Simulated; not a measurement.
Cell and atoms of amorphous Si$_{24}$O$_{30}$C$_{8}$N$_{6}$H$_{6}$:

```
C4H3N3O15Si12
1.0
   10.09585     0.00000     0.00000
    0.00000    10.09585     0.00000
    0.00000     0.00000    10.09585
Si O C N H
24 30 8 6 6
Cartesian
  1.25538   8.10722   3.72579
  5.26783   4.36832   7.63540
  6.13086   1.99678  10.04157
  7.10154   0.71639   3.25298
  0.20679   8.75432   1.01392
  1.11716   2.66782   2.45073
  2.61768   7.97039   6.15220
  4.30443   6.72036   9.69940
  9.07710   6.18982   4.50392
  2.70908   2.60498   6.62045
  3.27516   4.76390   1.97443
  7.66612   2.69765   8.11999
  8.62223   1.08919   5.79098
  2.35911   9.91742   8.25504
  6.00724   3.09644   1.96362
  4.38108   9.54083   3.39621
  2.44634   9.90485   4.57889
 10.06260   3.81419   6.47370
  4.23936   9.80288   0.33991
  9.34919   8.94205   7.98233
  8.54840   0.54619   0.38388
  7.32816   6.24449   6.88730
  3.22411   6.97567   4.20841
  8.80054   4.50952   1.92712
  5.96260   6.98338   7.56771
  2.01875   3.79372   1.61900
  4.35261   0.13858   1.88834
  1.04540   1.22107   1.72903
  2.56934   1.34987   7.66933
  9.68537   3.28076   2.52013
  4.61150   3.87105   2.11382
  7.40606   0.45457   1.65774
  9.72706   4.88583   5.26615
  4.12832   3.43070   6.92313
  9.93636   7.56998   4.40778
  1.11766   7.88153   2.05614
  5.21391   0.71226   9.58319
  4.39545   7.81705   3.00643
  4.65144   8.18028   0.26827
  2.75035   9.98815   9.85455
  1.56424   3.75887   6.84152
  7.21548   4.17770   1.80465
  3.14011   5.52193   3.40096
  0.86852   9.34492   8.07852
  7.66715   6.58237   5.27999
  8.97948   9.82859   6.60680
  6.29985   2.16933   3.27347
  9.73353   2.29646   5.88233
  0.05904   6.40910   7.47405
  6.59168   4.69797   6.69406
  3.50198   5.82160   0.70115
  8.87450   5.78498   2.92078
  8.44242   0.74952   4.18276
  6.02642   3.24157   8.74049
  9.03096   3.90965   8.01819
  0.14298   0.42814   1.00476
  7.12517   1.78010   6.60311
  5.14169   6.05771   8.33460
  9.23550   4.40355   9.24384
  2.36377   1.80437   4.87272
  9.12518   7.07751   7.59774
  9.08447   8.07841   9.98644
  8.39824   9.28872   9.39421
  9.27445   4.81492   0.27955
  7.77732   1.82841   9.59720
  5.99493   9.71620   3.96527
  1.88717   2.59434   3.99435
  3.40402   8.70932   7.58094
  6.38543   8.91949   4.46849
  6.60892   2.46932   5.92587
  4.46803   7.63946   2.03661
  6.43197   0.98826   6.91484
  8.43299   7.23732   0.12294
  4.40370   8.89971   7.48991
```

Methods: PBE, scalar-relativistic without spin-orbit coupling; r2SCAN, scalar-relativistic without spin-orbit coupling; HSE06, scalar-relativistic without spin-orbit coupling. Neutral PBE cell, which sets geometry, pressure and energy: sampling: a 2×2×2 Γ-centred mesh; Fermi-Dirac width 0.02 eV; no spin polarisation. Exact exchange is cut at the faces of this 10 Å cell, which leaves hybrid gaps a finite-size error.

The cell was made by melting and quenching with the CHGNet potential and then relaxed with DFT. O and N atoms were pushed apart under 1.9 Å during the dynamics, to hinder bonds among them. The hot cell started wider than the set density and was brought back towards it in steps. It is the lowest in DFT energy of 2 quenches. It is a model cell: composition and starting density were chosen by hand, and all elements were melted together. No dispersion term was used. Its density started from a set value of 2.20 and ended at 2.16 g/cm³. The quench (nominally 470 K/ps over its main leg) was far faster than any real one, so the model tends to hold more defects than a real film. One small periodic cell is one sample of the glass; other quenches scatter about these values. The volume was free in the relaxation, at fixed shape.

Task: Give the pressure and the spacing of the highest filled and lowest empty levels.

Result: 
The pressure on a 2×2×2 Γ-centred mesh comes out as 0.10 GPa. The largest force and stress component on that mesh (the relaxation ran on the zone centre alone) comes out as 0.07 eV/Å and 1.5 GPa, the level gap on a 2×2×2 Γ-centred mesh (PBE) comes out as 0.88 eV and the level gap at the zone centre (PBE) comes out as 0.89 eV. The level gap at the zone centre (r2SCAN) is 1.05 eV, the level gap at the zone centre (HSE06) is 1.81 eV and the distance between the nearest levels spread over more than a fifth of the atoms or a third of the atoms of their main element (six at least) (PBE, zone centre) is 1.35 eV.

Task: At PBE and the zone centre, how localised are the states just below and above the Fermi level (participation number: the atoms over which a state spreads)?

Result: The highest filled state is spread over 7.1 atoms' worth, largest on C56, with weights by element (charge in smoothed Voronoi cells) C 0.53, O 0.23, Si 0.17. The lowest empty state is spread over 4.9 atoms' worth, largest on C60, with weights by element (charge in smoothed Voronoi cells) C 0.37, N 0.26, Si 0.24.

At PBE the levels at the empty edge of the gap are localised (band-tail or defect states), and the nearest spread-out levels lie 1.4 eV apart at the zone centre.

Bonds are counted up to Si-Si 2.60 Å, Si-O 2.02 Å, Si-C 2.19 Å, Si-N 2.00 Å, Si-H 1.70 Å, O-O 1.58 Å, O-C 1.64 Å, O-N 1.64 Å, O-H 1.20 Å, C-C 1.78 Å, C-N 1.72 Å, C-H 1.32 Å, N-N 1.70 Å, N-H 1.28 Å, H-H 0.90 Å. Two cations that share two anions don't count as bonded, nor two that share one unless they lie closer than Si-Si 2.38 Å, Si-C 2.00 Å, C-C 1.63 Å.

A PBE run started with 1 μB on atoms that lack a bond or may hold spare charge lost its moments; other starts weren't tried.
